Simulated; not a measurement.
# Response to strain in RbBr

Take RbBr in the rock salt structure (space group Fm-3m, No. 225) as the base.

RbBr is modelled in the cubic space group Fm-3m (No. 225), the rock salt structure, Pearson symbol cF8. Conventional cell: a = b = c = 7.0177 Å, α = β = γ = 90.00°. Rb on 4a is coordinated by 6 Br at 3.509 Å (octahedral). Br on 4b is surrounded by 6 Rb at 3.509 Å (octahedral). (Neighbours: up to the widest gap in distance over summed covalent radii, below 1.35, at either atom; cation-cation and far metal-metal contacts left out.)
(The calculation used a cell of 2 atoms; values per cell refer to that cell.)

Strains are applied to the cell and any free atomic positions relax.

Level of theory: PBE (plane waves to 420 eV, PAW, without spin-orbit coupling).

Notes on the quantities. energy relative to the base: free energy F.

```
variant                   band gap  shortest interatomic distance   electron mass  energy relative to the base
------------------------  --------  -----------------------------  --------------  ---------------------------
base                       4.19 eV                       350.9 pm  0.39 mₑ (at Γ)                   0 meV/atom
isotropic strain −3.00 %   4.42 eV                       340.4 pm  0.37 mₑ (at Γ)                 +15 meV/atom
isotropic strain −2.50 %   4.38 eV                       342.1 pm  0.37 mₑ (at Γ)                 +10 meV/atom
isotropic strain −2.00 %   4.34 eV                       343.9 pm  0.37 mₑ (at Γ)                +6.2 meV/atom
isotropic strain −1.50 %   4.30 eV                       345.6 pm  0.38 mₑ (at Γ)                +3.4 meV/atom
isotropic strain −1.00 %   4.26 eV                       347.4 pm  0.38 mₑ (at Γ)                +1.5 meV/atom
isotropic strain −0.50 %   4.23 eV                       349.1 pm  0.38 mₑ (at Γ)                +0.4 meV/atom
isotropic strain +0.50 %   4.16 eV                       352.6 pm  0.39 mₑ (at Γ)                +0.3 meV/atom
isotropic strain +1.50 %   4.09 eV                       356.1 pm  0.40 mₑ (at Γ)                +3.0 meV/atom
isotropic strain +2.00 %   4.05 eV                       357.9 pm  0.40 mₑ (at Γ)                +5.3 meV/atom
```

Masses are band curvatures over ±0.01 Å⁻¹ around the edge. No phonon test of stability was made.

The program is a first-principles code.
